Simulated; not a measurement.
Take a 12-atom supercell of Ni in the fcc (Cu type) structure (space group Fm-3m, No. 225; a = 3.518 Å; ferromagnetic) at its relaxed geometry as the base.

Computed with PBE (PAW, no spin-orbit coupling).

Before the change:

| Item | Result |
|---|---|
| Mean distance from the defect site to its nearest host atoms | 2.49 Å |
| Pressure | 0.0 GPa |

One thing is altered: a neutral Pb on a Ni site (arrangement C), atoms relaxed at fixed cell, starting from a slightly rattled geometry.

### Question
Estimate the effect on the mean distance from the defect site to its nearest host atoms.

### Answer
The mean distance from the defect site to its nearest host atoms grows by 0.06 Å (2.49 Å → 2.55 Å).

### Question
Estimate the effect on the pressure.

### Answer
The pressure goes from zero to 19.5 GPa.

The magnetic state is the one reached from the starting moments; the real material's order can differ, and small cells can't hold many antiferromagnetic ones. The cell is small, so the values are those of an ordered compound at a high defect concentration; dilute-limit values will differ. The defect cell is spin-polarised and ends with 4.8 μB, a fractional moment that hangs on the mesh and smearing.
